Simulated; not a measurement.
Consider a 64-atom cell of (Al,Ti)N started in the rock salt structure, site fractions Al 0.750, Ti 0.250, short-range order 0.00 among the nearest mixed sites (0 is random, a negative value favours unlike neighbours), space group P1 at the end. Its start:

```xyz
64
Lattice="8.2741 0.0037 -0.0011 0.0037 8.2675 0.0060 -0.0011 0.0060 8.2558" Properties=species:S:1:pos:R:3 pbc="T T T"
Ti     4.1192    -0.0129     0.0080
Al     6.2508     2.0803     0.0102
Al     6.1962     0.0618     2.0643
Ti     0.0287    -0.0728     0.0319
Al     2.0058     2.0691     0.0341
Ti     4.1000     4.1509     0.0041
Al     6.2192     6.1582    -0.0456
Al     2.0790     0.0536     2.1420
Al     4.1326     2.0798     2.0996
Al     6.2137     4.0909     2.0486
Al     4.1370     0.0264     4.1370
Al     6.2043     2.0779     4.1375
Al     6.2213    -0.0067     6.1763
Al    -0.0019     4.1158    -0.0274
Ti     2.1077     6.2331     0.0561
Al    -0.0073     2.0794     2.1085
Al     2.0473     4.0993     2.0924
Ti     4.1401     6.2124     1.9845
Al     0.0040     0.0222     4.1422
Al     2.0689     2.0873     4.1529
Al     4.1297     4.1352     4.1268
Ti     6.2064     6.2083     4.0384
Al     2.0562    -0.0110     6.1490
Ti     4.1326     2.0729     6.2773
Al     6.2230     4.1393     6.1806
Ti     0.0067     6.2275     2.0219
Al     0.0033     4.1233     4.1408
Al     2.0805     6.1921     4.1448
Al    -0.0024     2.0664     6.1952
Al     2.0407     4.1517     6.1886
Al     4.1576     6.2050     6.1515
Al     0.0031     6.1830     6.1696
N      6.2272     2.0737     2.0706
N     -0.0034     4.0654     2.0924
N      0.0014     2.0773     4.1546
N      2.0456     2.0751     2.0912
N      4.1339     4.0583     2.1474
N      6.2153     6.1967     1.9387
N      0.0000     0.0984     2.1643
N      4.1365     2.0816     4.1054
N      6.2123     4.0701     4.1214
N      0.0675     6.2018     4.1849
N      6.2723     2.0696     6.1995
N     -0.0031     4.1343     6.1602
N     -0.0096     2.1177     0.0021
N      2.0703     6.2176     2.1770
N      4.1413     0.0959     2.1604
N      2.0607     4.1145     4.1377
N      4.0773     6.2062     4.1810
N      6.2083     0.0798     4.1235
N      1.9975     2.0705     6.2056
N      4.1443     4.1982     6.1135
N      6.2267     6.2027     6.2066
N     -0.0002    -0.0011     6.1246
N      4.1438     2.0714     0.1152
N      6.2708     4.1045    -0.0129
N     -0.0697     6.0921    -0.1061
N      2.0661     0.0411     4.1435
N      2.0589     6.2059     6.1309
N      4.1448    -0.0538     6.1066
N      1.9719     4.0589     0.0091
N      4.2446     6.2039    -0.1412
N      6.2169     0.0245    -0.0058
N      2.0669     0.1000     0.0137
```

These are PBE (plane waves to 420 eV, PAW) values and carry that method's errors. No spin–orbit coupling; the runs are not spin-polarised. Its k-point mesh 3×3×3, Fermi–Dirac width 0.05 eV.

**Question.** Predict the alloy's volume and bond lengths after the cell and atoms are relaxed from this start.

**Answer.** 
| Quantity | Result |
|---|---|
| volume per atom | 8.81 Å³ |
| Al–N bonds (within 1.22 times the sum of covalent radii) | 2.050 Å on average, from 1.969 to 2.135 (144) |
| N–Ti bonds (within 1.22 times the sum of covalent radii) | 2.115 Å on average, from 2.005 to 2.229 (48) |
| structure at the end | distorted rock salt, with six Al–N bonds per Al and six N–Ti bonds per Ti on average |
